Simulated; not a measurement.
## Quick settings and what they miss: a (001) slab of HfO2 (cut from a parent of space group no. 137; 12 atoms in the cell)

Self-consistent single point.

```
CELL_PARAMETERS angstrom
      3.49433     0.00000     0.00000
      0.00000     3.49433     0.00000
      0.00000     0.00000    19.32380
ATOMIC_POSITIONS crystal
  Hf 0.50000 0.50000 0.33979
  Hf 0.00000 0.00000 0.47361
  Hf 0.50000 0.50000 0.60743
  Hf 0.00000 0.00000 0.74125
  O  0.00000 0.50000 0.39257
  O  0.00000 0.50000 0.25875
  O  0.50000 0.00000 0.42083
  O  0.50000 0.00000 0.28701
  O  0.00000 0.50000 0.66021
  O  0.00000 0.50000 0.52639
  O  0.50000 0.00000 0.68847
  O  0.50000 0.00000 0.55465
```

Method of the run: PBE, PAW files (plane waves).

Base settings: basis.ecutwfc = 420 eV; kpoints.mp_grid.grid = 6 6 1; hamiltonian.xc = pbe; hamiltonian.pseudopotentials = {kind: paw} (the program's default PAW files); scf.occupations.method = cold; scf.occupations.width = 0.136 eV.

Tight run (finer mesh or higher cutoff; not a proven limit): basis.ecutwfc: 420 eV → 590 eV; kpoints.mp_grid.grid: 6 6 1 → 9 9 1; scf.convergence.dr2_threshold: default (1e-07 eV) → 1e-09 eV. It gave Fermi level (on the code's own zero) 5.89 eV; pressure averaged over the cell with its vacuum 6.70 GPa; largest force (vector length) 2.544 eV/Å.

Quick runs, as changes from the base:
- A: the base itself
- B: basis.ecutwfc: 420 eV → 250 eV; kpoints.mp_grid.grid: 6 6 1 → 1 1 1
- C: basis.ecutwfc: 420 eV → 210 eV; kpoints.mp_grid.grid: 6 6 1 → 8 8 1; hamiltonian.xc: pbe → lda; scf.occupations.method: cold → gaussian; scf.occupations.width: 0.136 eV → 0.272 eV [LDA (PW92)]
- D: kpoints.mp_grid.grid: 6 6 1 → 4 4 1; hamiltonian.xc: pbe → lda [LDA (PW92)]
- E: basis.ecutwfc: 420 eV → 295 eV; kpoints.mp_grid.grid: 6 6 1 → 8 8 1
- F: basis.ecutwfc: 420 eV → 295 eV; kpoints.mp_grid.grid: 6 6 1 → 4 4 1; scf.occupations.method: cold → fermi_dirac

Energies are extrapolated to zero smearing width, which holds to low order in the width alone.

Dashes: time of B, C, D, F, under 30 s; energy of C, D, another energy zero.

† marks runs with another functional, U, potentials or spin treatment: their distance from the tight run is not a convergence error alone.

The count of work is k-points × plane waves × bands × iterations; it is no time. Core times come from one kind of shared machine and are given to one figure; runs under 30 s give none.

The starting cell comes from a database of computed structures (which also holds hypothetical and non-ambient phases and stackings), without a prior relaxation at this level. The slab is cut from that crystal, and its faces are unrelaxed. Its lattice was rescaled in the plane by a random factor within 2.5 % of one. Spin polarisation is off, though cut faces can carry moments; the slab shows no gap. The two faces of this cut differ, and no dipole correction was used. In the base run, forces exceed 1 eV/Å.

```
run  energy less tight (meV/atom)  largest miss in a force vector (eV/Å)  count of work / tight  core time / tight (rough)
---  ----------------------------  -------------------------------------  ---------------------  -------------------------
A                             3.1                                  0.039                   0.30                        0.3
B                           921.7                                  1.602                  0.012                          –
C†                              –                                  0.800                   0.17                          –
D†                              –                                  1.229                   0.23                          –
E                           304.2                                  0.249                   0.29                        0.3
F                           299.3                                  0.341                   0.10                          –
```

Among the runs at the tight run's level, the energy misses run from 3.1 to 921.7 meV/atom.

Keys are those of the program.
